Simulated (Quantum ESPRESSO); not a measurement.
Troubleshooting Quantum ESPRESSO: a failed run on the (101) slab of In (cut from a parent of space group no. 139; 4 atoms in the cell). The aim is a self-consistent single point with DFT, PBE, plane waves, PseudoDojo standard norm-conserving (PBE) pseudopotentials.

This input was run:

```fortran
&CONTROL
  calculation = 'scf',
  prefix = 'scf',
  outdir = './tmp/',
  pseudo_dir = './',
  tprnfor = .true.,
  tstress = .true.,
/
&SYSTEM
  ibrav = 0,
  celldm(1) = 6.1595056114,
  nat = 5,
  ntyp = 1,
  ecutwfc = 70,
  occupations = 'smearing',
  smearing = 'gauss',
  degauss = 0.0147,
/
&ELECTRONS
  conv_thr = 1e-10,
  mixing_beta = 0.3,
  mixing_mode = 'local-TF',
/
ATOMIC_SPECIES
In   114.8180  In.upf
ATOMIC_POSITIONS {angstrom}
In    0.0014732804    4.1714752551    4.9746769598
In    1.6280889677    1.2083952493    5.0364214580
In    0.0055899910    2.3891871230    7.7100435090
In    1.6243177609    5.3909082806    7.7352580732
K_POINTS {automatic}
7 4 1  0 0 0
CELL_PARAMETERS {alat}
   1.0000000000     0.0000000000     0.0000000000
   0.0000000000     1.8275075396     0.0000000000
   0.0000000000     0.0000000000     3.9049906887
```

Output, abridged:

```
     This program is part of the open-source Quantum ESPRESSO suite
     for quantum simulation of materials; please cite

 %%%%%%%%%%%%%%%%%%%%%%%%%%%%%%%%%%%%%%%%%%%%%%%%%%%%%%%%%%%%%%%%%%%%%%%%%%%%%%
     Error in routine read_cards (5):
     wrong number of columns in ATOMIC_POSITIONS
 %%%%%%%%%%%%%%%%%%%%%%%%%%%%%%%%%%%%%%%%%%%%%%%%%%%%%%%%%%%%%%%%%%%%%%%%%%%%%%

     stopping ...
```

Q: From the messages shown, name the fault and mend the input.

A: The fault is an atom count that does not match the list of atoms; here the program stops on it instead of giving results. To fix it, make the count match the list. The program stopped before any SCF iteration.

An input that runs soundly differs in these lines (not the only fix; some lines may just follow from the change or write a value another way):
```diff
-  nat = 5,
+  nat = 4,
```

With that input, the run converged in 16 iterations: free energy E − TS -7232.2730 eV; Fermi level (on the code's own zero) 2.06 eV; pressure averaged over the cell with its vacuum -0.50 GPa; largest force (vector length) 0.179 eV/Å (DFT, PBE, plane waves, PseudoDojo standard norm-conserving (PBE) pseudopotentials).

On the sound input: the starting cell comes from a database of computed structures (which also holds hypothetical and non-ambient phases and stackings), without a prior relaxation at this level. The slab is cut from that crystal, and its faces are unrelaxed. Its atoms were displaced at random.
